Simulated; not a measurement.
The parent structure is V in the bcc (W type) structure (space group Im-3m, No. 229; a = 2.997 Å). Axes: x, y, z lie along the cube axes.

Calculations: PBE, scalar-relativistic without spin-orbit coupling, earlier PAW set.

For the base:

| Item | Result |
|---|---|
| Shortest interatomic distance | 2.596 Å |
| Band gap | zero |

The change: a free-standing slab of 4 layers (4 atoms, 1 a layer) is cut normal to [110], with 15 Å of vacuum and the in-plane cell held at bulk.

Q: What happens to the excess energy per area of both faces, change of the spacing d12 from its bulk value of 2.119 Å, shortest interatomic distance, change of the spacing d23 from its bulk value of 2.119 Å and band gap?

A: The excess energy per area of both faces (slab less bulk energy over the cell's area: twice a surface energy) comes out as 4.8 J/m² (uncertain by up to 0.1 J/m²); the change of the spacing d12 from its bulk value of 2.119 Å amounts to -6.7 %; the shortest interatomic distance drops by 0.114 Å, from 2.596 Å to 2.482 Å; the change of the spacing d23 from its bulk value of 2.119 Å comes out as +0.4 %; the band gap remains zero.

Slab and bulk use different k-meshes, which limits the precision of the excess energy. Stability against distortions was not tested. Seeded moments were not kept for the base. The final runs are not spin-polarised.
